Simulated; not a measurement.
```yaml
crystal:
  lattice:
    - [-6.35244, 6.35178, 6.36649]
    - [6.35166, -6.35218, 6.36611]
    - [6.35267, 6.35241, -6.36689]
  atoms:
    - { symbol: Pb, position: [0.00024, 0.24494, 0.74498] }
    - { symbol: Pb, position: [0.99976, 0.50506, 0.50502] }
    - { symbol: Pb, position: [0.00016, 0.75024, 0.26419] }
    - { symbol: Pb, position: [0.24530, 0.99988, 0.74508] }
    - { symbol: Pb, position: [0.99984, 0.99976, 0.98581] }
    - { symbol: Pb, position: [0.25570, 0.25537, 0.51108] }
    - { symbol: Pb, position: [0.25685, 0.49980, 0.25668] }
    - { symbol: Pb, position: [0.49430, 0.74399, 0.73807] }
    - { symbol: Pb, position: [0.24199, 0.74208, 0.98406] }
    - { symbol: Pb, position: [0.50570, 0.00601, 0.51193] }
    - { symbol: Pb, position: [0.50614, 0.26205, 0.25629] }
    - { symbol: Pb, position: [0.74430, 0.49463, 0.73892] }
    - { symbol: Pb, position: [0.49386, 0.48795, 0.99371] }
    - { symbol: Pb, position: [0.75470, 0.75012, 0.50492] }
    - { symbol: Pb, position: [0.75801, 0.00792, 0.26594] }
    - { symbol: Pb, position: [0.74315, 0.25020, 0.99332] }
    - { symbol: Te, position: [0.49950, 0.74984, 0.24958] }
    - { symbol: Te, position: [0.50050, 0.00016, 0.00042] }
    - { symbol: Se, position: [0.49898, 0.24937, 0.74955] }
    - { symbol: Se, position: [0.74997, 0.50042, 0.25161] }
    - { symbol: Se, position: [0.50102, 0.50063, 0.50045] }
    - { symbol: Te, position: [0.75000, 0.75010, 0.00004] }
    - { symbol: Se, position: [0.75008, 0.99965, 0.74848] }
    - { symbol: Te, position: [0.99985, 0.24987, 0.24957] }
    - { symbol: Se, position: [0.75125, 0.25164, 0.50173] }
    - { symbol: Te, position: [0.00015, 0.50013, 0.00043] }
    - { symbol: Se, position: [0.99900, 0.74947, 0.74733] }
    - { symbol: Te, position: [0.25000, 0.99990, 0.24996] }
    - { symbol: Se, position: [0.00100, 0.00053, 0.50267] }
    - { symbol: Se, position: [0.25003, 0.24958, 0.99839] }
    - { symbol: Se, position: [0.24875, 0.49836, 0.74827] }
    - { symbol: Se, position: [0.24992, 0.75035, 0.50152] }
```

The mixing enthalpy is taken against the end members in the rock salt type, relaxed in the same cell and mesh.

These are PBE (plane waves to 420 eV, PAW) values and carry that method's errors. No spin–orbit coupling; with elements this heavy it can move edges by tenths of an eV. Its k-point mesh 3×3×3, Fermi–Dirac width 0.01 eV.

Q: Give the composition and order of this alloy cell, and its volume, bond lengths, mixing enthalpy and gap.

A: A 32-atom cell of Pb(Se,Te) started in the rock salt structure, site fractions Se 0.625, Te 0.375, short-range order -0.02 in the first shell of the mixed sites (0 is random, a negative value favours unlike neighbours), space group P-1 at the end.
```
Quantity                                                                                                Value
----------------------------------------------------------  -------------------------------------------------
volume per atom                                                                                      32.11 Å³
Pb–Se bonds                                                      3.142 Å on average, from 3.090 to 3.193 (60)
Pb–Te bonds                                                      3.243 Å on average, from 3.183 to 3.278 (36)
mixing enthalpy per site of the mixed sublattice                                                       28 meV
departure of the mean lattice parameter from Vegard's line  under 0.15 %, inside the noise of the relaxations
PBE gap over the mesh and listed points off it                                                        0.42 eV
```
